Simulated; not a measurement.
**SiO2 (P4₁2₁2, No. 92): equilibrium lattice constant a by level of theory**

No measured value is used here.

```json
[
 {"level (code)": "PBE", "value (Å)": "5.085"},
 {"level (code)": "PBE-D4", "value (Å)": "4.931"},
 {"level (code)": "HSE06", "value (Å)": "___"}
]
```

Q: Complete the blanks.

A: 
- HSE06, value (Å): 5.064

Cutoffs and k meshes differ between the levels. The program's density-functional and Hartree–Fock values are scalar-relativistic unless marked +SOC, with PAW data made under PBE.
